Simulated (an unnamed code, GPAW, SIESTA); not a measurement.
## One structure in several programs: CsBS₂ (Immm, 8 atoms in the cell)

Self-consistent single point.

```yaml
crystal:
  lattice:
    - [-2.30512, 3.12859, 9.02219]
    - [2.30512, -3.12859, 9.02219]
    - [2.30512, 3.12859, -9.02219]
  atoms:
    - { symbol: Cs, position: [0.35893, 0.85893, 0.50000] }
    - { symbol: Cs, position: [0.64107, 0.14107, 0.50000] }
    - { symbol: B, position: [0.93248, 0.43248, 0.50000] }
    - { symbol: B, position: [0.06752, 0.56752, 0.50000] }
    - { symbol: S, position: [0.83534, 0.33534, 0.50000] }
    - { symbol: S, position: [0.16466, 0.66466, 0.50000] }
    - { symbol: S, position: [0.77009, 0.50000, 0.27009] }
    - { symbol: S, position: [0.22991, 0.50000, 0.72991] }
```

Shared settings, as the unnamed code writes them: kpoints.mp_grid.grid = 3 3 3; scf.occupations.method = fermi_dirac; scf.occupations.width = 0.02 eV. Potentials and cutoffs stand in the table.

| code | model | pressure (GPa) | largest force (eV/Å) | gap on the mesh (eV) | cutoff |
|---|---|---|---|---|---|
| GPAW | PBEsol, GPAW PAW datasets PBEsol (made by gpaw-setup) | – | 0.405 | 2.869 | 900 eV |
| unnamed code | PBEsol, PAW files made with PBE | -1.55 | 0.421 | 2.870 | default |
| SIESTA | GGA PBEsol, numerical atomic orbitals DZP, PseudoDojo PBEsol standard norm-conserving potentials (rewritten from UPF to PSML) | -1.16 | 0.129 | 3.024 | grid 350 Ry |

Size of the force on each atom (eV/Å): Sizes of forces hide their directions.

```json
[
 {"code": "GPAW", "Cs1": "0.002", "Cs2": "0.002", "B3": "0.068", "B4": "0.068", "S5": "0.405", "S6": "0.405", "S7": "0.384", "S8": "0.384"},
 {"code": "unnamed code", "Cs1": "0.002", "Cs2": "0.002", "B3": "0.063", "B4": "0.063", "S5": "0.421", "S6": "0.421", "S7": "0.404", "S8": "0.404"},
 {"code": "SIESTA", "Cs1": "0.010", "Cs2": "0.010", "B3": "0.129", "B4": "0.129", "S5": "0.019", "S6": "0.019", "S7": "0.038", "S8": "0.038"}
]
```

A dash marks a value that a program does not give, or that is left out as unsure.

Gaps are read on the mesh. Another mesh or the band path gives a smaller gap, so these values are not converged in the mesh.

The spread over the programs that give each value: pressure within 0.39 GPa; largest force within 0.292 eV/Å; gap on the mesh within 0.155 eV.

SIESTA uses small atom-centred bases, whose incompleteness enters pressures, forces and empty levels differently from a plane-wave cutoff. The unnamed code's pressure is given at a fixed set of plane waves, as the other plane-wave codes print theirs. The pressure of GPAW is left out: its cutoff lies under the one at which its stress was checked. In the gap, SIESTA (by 0.155) lies more than 0.12 eV from the median of the plane-wave programs. In the force vectors, SIESTA (by 0.432) lies more than 0.08 eV/Å from the median of the plane-wave programs.

On the base mesh (4 4 4) the same programs gave: the unnamed code pressure -1.56 GPa, gap on the mesh 2.633 eV; GPAW gap on the mesh 2.631 eV; SIESTA pressure -1.17 GPa, gap on the mesh 2.882 eV.

The values differ from the base mesh's, so the mesh still matters here: the table compares the programs at equal settings.

The starting cell comes from a database of computed structures (which also holds hypothetical and non-ambient phases and stackings), without a prior relaxation at this level. Its lattice was rescaled by a random factor within 2.5 % of one.

Left out of this page: CP2K (on another mesh).

Keys are those of the unnamed code.
